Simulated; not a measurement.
Functionals compared on Cl on the 1x1 (001) surface of C54 TiSi2 (cut with top plane 2 Si + Ti), one in a 1x1 cell, started at the site 'hollow Si-Si-Ti', in the program (plane waves, PAW). The structure was relaxed with PBE; the other rows are single points on it, each with its references at the same level. Cutoff 420 eV (500 eV for r2SCAN).

Host crystal: C54 TiSi2, a metal or without a clear band gap (PBE).

Model: 13-atom slab, 6.4 Å thick at the start under the adsorbate (thin: gaps and levels are the slab's own), 8x8x1 mesh, Fermi-Dirac 0.1 eV, dipole correction, 6 atoms held, the rest relaxed; no symmetry held; no spin, no spin-orbit, no U, no dispersion correction. At the end it is bonded to Ti. In PBE it is, or lies within 0.03 eV of, the lowest of the starts that converged. These notes are the PBE run's. Adsorption energies are against ½ Cl2(g). A negative adsorption energy means that the adsorbate is more stable on the surface than in its reference.

```tsv
functional	adsorption energy (eV)	work function of the top face (eV)	change of the work function (eV)	rough cost of the single point
PBE	-2.55	5.76	2.06	–
RPBE	-2.41	5.71	2.12	about 50 core-seconds (a rough figure)
r2SCAN	-2.83	5.90	2.21	very roughly 110 core-seconds
```

The program is a quantum-chemistry and plane-wave code.
